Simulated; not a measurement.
**PBE against r2SCAN: BP, B → Te**

The reference is BP in the zinc blende structure (space group F-43m, No. 216; a = 4.548 Å).

(Cell as relaxed with PBE.)

Levels (PAW, earlier PAW set): PBE (420 eV, spin-orbit coupling left out); r2SCAN (500 eV, scalar-relativistic without spin-orbit coupling).

Each level relaxes its own structure.

| base | PBE | r2SCAN |
|---|---|---|
| volume per atom | 11.76 Å³ | 11.67 Å³ |
| lattice parameter a | 4.548 Å | 4.536 Å |
| band gap | 1.25 eV | 1.41 eV |

Perturbation: full substitution B → Te; the structure is relaxed again.

```
quantity                           PBE  r2SCAN
-----------------------------  -------  ------
band gap                          zero     [?]
shortest interatomic distance  2.771 Å     [?]
```

Question: Given the PBE results, estimate those of r2SCAN.

Answer: 
- band gap, r2SCAN: zero
- shortest interatomic distance, r2SCAN: 2.759 Å

PBE's shortest interatomic distance lies 0.012 Å above r2SCAN's (0.5 %); the two agree on the band gap. Neither level is exact; r2SCAN is the comparison here, not a measurement.

Stability against distortions was not tested. As relaxed here, TeP is a hypothetical phase, not in the database extracts checked. All final runs are without spin polarisation. An odd electron count without spin: TeP.
